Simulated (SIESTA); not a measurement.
**Short convergence ladders for BP (R3m, 2 atoms in the cell)**

```
CELL_PARAMETERS angstrom
      0.00000     2.28135     2.28135
      2.28135     0.00000     2.28135
      2.28135     2.28135     0.00000
ATOMIC_POSITIONS crystal
  B  0.00633 0.00633 0.00633
  P  0.25000 0.25000 0.25000
```

Base method: GGA PBE, numerical atomic orbitals DZP, PseudoDojo PBE standard norm-conserving potentials (rewritten from UPF to PSML) (SIESTA).

Base settings: XC.functional = GGA; XC.authors = PBE; potentials = PseudoDojo PBE standard; PAO.BasisSize = DZP; PAO.EnergyShift = 0.01 Ry; MeshCutoff = 400 Ry; kgrid.MonkhorstPack = 3 3 3; OccupationFunction = FD; ElectronicTemperature = 580.23 K; MaxSCFIterations = 150.

**The cutoff of the real-space grid**

The mesh stays at the base's, so the ladder's end is converged at best in this setting alone.

Only quantities that move along the ladder and can be compared are tabulated; the gap is left out on so coarse a mesh.

| MeshCutoff | free energy less the last step's (meV/atom) |
|---|---|
| 140 Ry (159 Ry used) | 0.85 |
| 220 Ry (229 Ry used) | 0.40 |
| 320 Ry (358 Ry used) | 0.07 |
| 400 Ry (408 Ry used) | 0.07 |
| 480 Ry (516 Ry used) | 0.04 |
| 540 Ry (637 Ry used) | 0.02 |
| 700 Ry (918 Ry used) | 0.00 |
| 960 Ry (996 Ry used) | 0.00 |

Coarsest MeshCutoff that holds the free energy within 0.5 meV/atom of the last step, with all finer ones: 220 Ry (229 Ry used); the step before is off by 0.85 meV/atom.

**The setting basis size**

Level: DFT, GGA PBE, numerical atomic orbitals TZP, PseudoDojo PBE standard norm-conserving potentials (rewritten from UPF to PSML).

Moved along: PAO.BasisSize.

The second cell is the first with its lattice scaled by 0.98.

The mesh stays at the base's, so the ladder's end is converged at best in this setting alone.

The sets are ordered by size and need not be nested.

Only quantities that move along the ladder and can be compared are tabulated; the gap is left out on so coarse a mesh.

| basis (functions) | energy of the compressed cell less the first (meV/atom) | pressure (GPa) | largest difference of a force vector from the last step's (eV/Å) |
|---|---|---|---|
| SZ (8) | 100.40 | 16.58 | 0.340 |
| DZ (16) | 77.07 | 11.73 | 0.056 |
| SZP (18) | 74.93 | 11.20 | 0.146 |
| DZP (26) | 45.27 | 4.81 | 0.011 |
| TZP (34) | 44.62 | 4.66 | 0.000 |

Coarsest basis (functions) that holds the forces within 0.02 eV/Å: not settled: the last two steps still differ by 0.011 eV/Å, over half the tolerance, so the ladder does not show it.

Coarsest basis (functions) that holds the pressure within 1 GPa of the last step, with all finer ones: DZP (26); the step before is off by 6.5 GPa.

Coarsest basis (functions) that holds the energy of the compressed cell less the first within 2 meV/atom of the last step, with all finer ones: DZP (26); the step before is off by 30 meV/atom.

On the base run: the starting cell has typed, rounded lattice constants, without a prior relaxation at this level. Its lattice was rescaled by up to half a per cent. One atom was moved a little off its site on purpose. Values carry the incompleteness of an atom-centred basis. In the base run, with a pressure of about 5 GPa the cell is away from its equilibrium volume at this level. In the base run, forces exceed 1 eV/Å.

Left out of this page: 1 run of the series failed or unconverged; 5 runs of the series outside the window shown, repeating another row's setting, or not comparable.
